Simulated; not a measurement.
Take BeSe in the zinc blende structure (space group F-43m, No. 216; a = 5.178 Å) as the base.

(Cell as relaxed with PBE.)

Levels (PAW): PBE (420 eV, spin-orbit coupling left out); r2SCAN (500 eV, spin-orbit coupling left out).

Each level relaxes its own structure.

```json
[
 {"base": "volume per atom", "PBE": "17.35 Å³", "r2SCAN": "17.19 Å³"},
 {"base": "lattice parameter a", "PBE": "5.178 Å", "r2SCAN": "5.162 Å"},
 {"base": "band gap", "PBE": "2.67 eV", "r2SCAN": "3.12 eV"}
]
```

Perturbation: the cell is scaled by 1.0489 in all directions, atoms relaxed at fixed cell.

```json
[
 {"quantity": "band gap", "PBE": "2.93 eV", "r2SCAN": "(withheld)"},
 {"quantity": "shift of the gap caused by the change", "PBE": "+0.25 eV", "r2SCAN": "(withheld)"},
 {"quantity": "hole mass (degenerate bands, along [100])", "PBE": "0.22, 0.58, 0.58 mₑ (at Γ)", "r2SCAN": "(withheld)"}
]
```

Question: What does r2SCAN give?

Answer: 
- band gap, r2SCAN: 3.38 eV
- shift of the gap caused by the change, r2SCAN: +0.25 eV
- hole mass (degenerate bands, along [100]), r2SCAN: 0.23, 0.57, 0.57 mₑ (at Γ)

PBE's band gap lies 0.45 eV below r2SCAN's; the two agree on the shift of the gap caused by the change. Neither level is exact; r2SCAN is the comparison here, not a measurement.

The cells carry an imposed strain or load. Effective masses come from finite differences of ±0.01 Å⁻¹. Whether these cells are dynamically stable was not tested.
